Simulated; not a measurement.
rock salt SrTe, (001) cell, strained to NaI (held in plane at the lattice of NaI): strain -2.83 and -2.83 % in plane, +0.80 % along the normal after relaxing.

```xyz
4
Lattice="4.6174 0.0000 0.0000 0.0000 4.6174 0.0000 0.0000 0.0000 6.7739" Properties=species:S:1:pos:R:3 pbc="T T T"
Sr     0.0000     0.0000     0.0000
Te     2.3087     2.3087     0.0000
Sr     2.3087     2.3087     3.3869
Te     0.0000     0.0000     3.3869
```

Methods: PBE (plane waves to 420 eV, PAW); r2SCAN (plane waves to 500 eV, PAW); PBE with spin-orbit coupling (plane waves to 420 eV, PAW); HSE06 (plane waves to 420 eV, PAW). Geometries and values that name no level are of the first. Values not marked SOC have no spin–orbit coupling. Its k-point mesh 7×7×5, Fermi–Dirac width 0.01 eV. HSE06 ran on meshes of its own (4×4×3); its edges and gaps are taken over the mesh and over extra points off it, mostly where PBE has its edges.

All levels ran on one geometry.

```csv
level,mesh,gap (eV),valence edge over the mean potential (eV),conduction edge (eV)
PBE,7×7×5,1.64,2.37,4.01
r2SCAN,7×7×5,2.04,2.14,4.18
HSE06,4×4×3,2.36,1.87,4.23
PBE+SOC,7×7×5,1.36,2.65,4.01
```
